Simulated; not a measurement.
TaP (I4₁md, No. 109, 4 atoms in the cell; start mp-1067587): properties by level of theory

| level (code) | equilibrium lattice constant a (Å) | lattice parameter c (Å) | bulk modulus B0 (GPa) | cohesive energy (eV/atom) |
|---|---|---|---|---|
| LDA | 3.291 | 11.202 | 226 | 8.05 |
| PBE | 3.337 | 11.407 | 203 | 6.77 |
| PBEsol | 3.310 | 11.271 | 218 | 7.46 |

Caveats: the bulk modulus is −V dP/dV from two relaxed cells at ±2 % in volume (LDA, PBE, PBEsol); the relaxation could not lower the start's symmetry, so the cell can be a saddle point above a distorted one (LDA, PBE, PBEsol). The program's density-functional and Hartree–Fock values are scalar-relativistic unless marked +SOC, with PAW data made under PBE.

Free atoms are spin-polarised, in the lowest state found; at levels without +SOC their spin–orbit coupling is left out.

A start named mp-… is a Materials Project structure, which need not be a measured phase.

The program is a first-principles code.
